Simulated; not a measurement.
HgS (model structure, started from the cinnabar type, P3₂21, No. 154, 6 atoms in the cell), treated with r²SCAN (PAW).

Numerical settings: plane-wave cutoff 560 eV, 12×12×4 k mesh (along the axes of the cell as run), Fermi–Dirac smearing 0.01 eV, scalar-relativistic PAW data made under PBE.

Cell (relaxed at this level):

```
CELL_PARAMETERS angstrom
      4.26918     0.00000     0.00000
     -2.13459     3.69722     0.00000
      0.00000     0.00000     9.63913
ATOMIC_POSITIONS crystal
  Hg 0.74587 0.00000 0.66667
  Hg 0.00000 0.74587 0.33333
  Hg 0.25413 0.25413 0.00000
  S  0.47159 0.00000 0.16667
  S  0.00000 0.47159 0.83333
  S  0.52841 0.52841 0.50000
```

Problem. Give the computed band gap and smallest direct gap on the k points sampled.

Solution. 
- band gap = 1.92 eV
- smallest direct gap on the k points sampled = 1.96 eV

Spin–orbit coupling is not included.

The computed numbers hold no vibrational or temperature effects.

Computing time: about 100 core-seconds (a rough figure).

A model structure was made by putting elements into a prototype or built by hand; here it ended with the formula and space group of a phase in our tables.

The program is an electronic-structure code.
